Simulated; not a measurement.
CH3 on the 1x1 (110) surface of bcc V, one in a 2x2 cell, started at the site 'top V'

Method: PBE (plane waves to 420 eV, PAW).

Set-up: 20 atoms, 6.1 Å thick at the start under the adsorbate (thin: gaps and levels are the slab's own); mesh 6x6x1; 0.1 eV smearing; dipole correction on; 8 atoms held, the rest relaxed; no symmetry held; spin-polarised, no spin-orbit, no U, no dispersion correction. The starting moment vanished. At the end it is bonded to 3 V. In PBE it is, or lies within 0.03 eV of, the lowest of the starts that converged.

```
Property                                                                                                                                                          Result
--------------------------------------------------------------------------------------  --------------------------------------------------------------------------------
adsorption energy against CH4(g) − ½ H2(g)                                                                                                                      -0.21 eV
work function of the top face                                                                                                                                    3.63 eV
change of the work function                                                                                                                                     -1.10 eV
change of the step from the bottom to the top vacuum level, against the clean slab                                                                              -1.09 eV
energy released by relaxation                                                                                                                                    1.35 eV
height of the binding atom over the mean of the host atoms within 0.3 Å of the top one                                                                           1.682 Å
magnetic moment of the cell                                                                                                                                      0.00 μB
nearest host atoms of the binding atom                                                                                             V at 2.28 Å, V at 2.28 Å, V at 2.30 Å
largest move of a host atom                                                                                                                                       0.11 Å
caution                                                                                 the clean host was not checked against rearrangement in a larger or rattled cell
note                                                                                                     in the relaxation the adsorbate left its starting site by 1.6 Å
cost                                                                                                                                      around 80 core-minutes (rough)
```

A negative adsorption energy means that the adsorbate is more stable on the surface than in its reference.
